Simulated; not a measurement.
## CsCaH3 (Pm-3m): band-edge transport data

Data:

```xyz
5
Lattice="4.5406 0.0000 0.0000 0.0000 4.5406 0.0000 0.0000 0.0000 4.5406" Properties=species:S:1:pos:R:3 pbc="T T T"
Cs     0.0000     0.0000     0.0000
Ca     2.2703     2.2703     2.2703
H      2.2703     0.0000     2.2703
H      0.0000     2.2703     2.2703
H      2.2703     2.2703     0.0000
```

Level of theory: PBEsol, rigid bands (plane waves, PAW, scalar-relativistic). Geometry: cell and atoms relaxed with PBEsol.

```yaml
band_gap: 2.88 eV
electron conductivity mass (300 K, dilute): 0.46 mₑ
hole conductivity mass (300 K, dilute): 0.89 mₑ
effective density of states N_c (300 K): 2.3e19 cm⁻³
effective density of states N_v (300 K): 1.5e20 cm⁻³
density_of_states_mass_electrons: 0.94 mₑ
density_of_states_mass_holes: 3.4 mₑ
Seebeck coefficient, n-type 1e19 cm⁻³, 300 K: -288 μV/K
best n-type power factor at 300 K for τ = 10 fs (best axis; densities from 1e16 to 1e21 cm⁻³ tried, whether or not they can be reached): 8.0 μW/(cm·K²) at 1e20 cm⁻³
Seebeck coefficient, p-type 1e19 cm⁻³, 300 K: 445 μV/K
best p-type power factor at 300 K for τ = 10 fs (best axis; densities from 1e16 to 1e21 cm⁻³ tried, whether or not they can be reached): 26 μW/(cm·K²) at 3e20 cm⁻³
```

Rigid bands; masses and Seebeck coefficients take one relaxation time τ for all states and one kind of carrier; polarons and phonon drag are left out. Spin-orbit coupling is left out; where it splits the top of the valence band, N_v and the p-type Seebeck coefficient come out somewhat high without it.

Computed structure, not matched to a measured one here, so possibly hypothetical: CsCaH3 (Pm-3m).
